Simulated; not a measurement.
A structure of InN 4H (hchc) (a stacking that need not occur in nature) off equilibrium:

```xyz
8
Lattice="3.5701 0.0000 0.0000 -1.7850 3.0918 0.0000 0.0000 0.0000 11.6599" Properties=species:S:1:pos:R:3 pbc="T T T"
In     0.0000     0.0000     0.0000
N      0.0000     0.0000     2.1862
In     0.0000     4.1224     2.9150
N      0.0000     4.1224     5.1012
In     0.0000     2.0612     5.8299
N      0.0000     2.0612     8.0161
In     0.0000     4.1224     8.7449
N      0.0000     4.1224    10.9311
```

Computed with PBE (plane waves to 420 eV, PAW). Spin–orbit coupling is left out. Its k-point mesh 12×12×3, Fermi–Dirac width 0.01 eV.

### Question
What forces act on the atoms (eV/Å, in the order given), and what is the pressure?

### Answer
```
atom     Fx     Fy      Fz
----  -----  -----  ------
In1   0.000  0.000   0.002
N2    0.000  0.000   0.027
In3   0.000  0.000  -0.082
N4    0.000  0.000   0.053
In5   0.000  0.000   0.002
N6    0.000  0.000   0.027
In7   0.000  0.000  -0.082
N8    0.000  0.000   0.053
```

Pressure: -0.09 GPa.
